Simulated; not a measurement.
A 64-atom cell of Al on the B site in zinc-blende BAs, charge 0, off equilibrium (a step of a relaxation). Calculation: PBE, PAW (plane waves to 420 eV). 2×2×2 shifted k-points, no spin polarisation. The relaxation began from host sites, with small random moves. Other starts of this defect can end lower.

```
64
Lattice="9.619 0.000 0.000 0.000 0.000 -9.619 0.000 9.619 0.000" Properties=species:S:1:pos:R:3 pbc="T T T"
Al    -0.034    -0.044    -0.021
B      0.010     2.462    -2.389
B      2.451     2.440     0.014
B      2.421    -0.046    -2.439
As     1.223     3.652    -1.168
As     1.186     1.188    -3.551
As     3.591     1.244    -1.163
As     3.616     3.606    -3.608
B     -0.008     4.806     0.003
B     -0.022     7.176    -2.364
B      2.374     7.167     0.021
B      2.404     4.812    -2.396
As     1.230     8.364    -1.210
As     1.210     6.011    -3.602
As     3.600     6.006    -1.204
As     3.614     8.416    -3.613
B      0.005     0.003    -4.803
B      0.044     2.391    -7.253
B      2.399     2.400    -4.804
B      2.348     0.018    -7.217
As     1.206     3.599    -6.010
As     1.262     1.195    -8.414
As     3.604     1.199    -6.020
As     3.600     3.603    -8.420
B      0.008     4.809    -4.805
B      0.036     7.262    -7.211
B      2.409     7.214    -4.801
B      2.398     4.811    -7.220
As     1.244     8.423    -6.055
As     1.236     6.025    -8.465
As     3.604     6.020    -6.013
As     3.648     8.452    -8.391
B      4.810    -0.001     0.009
B      4.816     2.399    -2.405
B      7.253     2.362    -0.015
B      7.196     0.034    -2.359
As     6.005     3.611    -1.198
As     6.017     1.206    -3.614
As     8.426     1.232    -1.151
As     8.416     3.609    -3.598
B      4.806     4.803    -0.005
B      4.801     7.212    -2.406
B      7.231     7.183    -0.048
B      7.210     4.805    -2.398
As     5.987     8.371    -1.173
As     6.005     6.012    -3.613
As     8.402     5.976    -1.248
As     8.472     8.432    -3.624
B      4.815    -0.007    -4.811
B      4.805     2.405    -7.206
B      7.206     2.406    -4.812
B      7.269     0.007    -7.238
As     6.011     3.616    -6.009
As     5.991     1.255    -8.436
As     8.408     1.254    -6.041
As     8.440     3.588    -8.364
B      4.803     4.812    -4.815
B      4.808     7.206    -7.217
B      7.218     7.221    -4.814
B      7.221     4.816    -7.215
As     6.010     8.417    -6.021
As     6.006     6.017    -8.421
As     8.422     6.006    -6.016
As     8.442     8.399    -8.365
```

**Question.** Which atoms (counted from 1) feel the largest forces, and how much energy is released by the end of this relaxation?

**Answer.** 
| atom | Fx | Fy | Fz | size (eV/Å) |
|---|---|---|---|---|
| As39 | -3.23 | 3.34 | -4.41 | 6.41 |
| As64 | -3.62 | -3.33 | 2.50 | 5.51 |
| As13 | 2.72 | -2.61 | -2.83 | 4.71 |
| As22 | 1.58 | 2.65 | 1.59 | 3.47 |
| Al1 | 1.83 | 0.25 | 0.57 | 1.94 |
| B11 | 1.43 | 0.93 | -0.54 | 1.79 |
Relaxation lowers the energy by 2.93 eV.
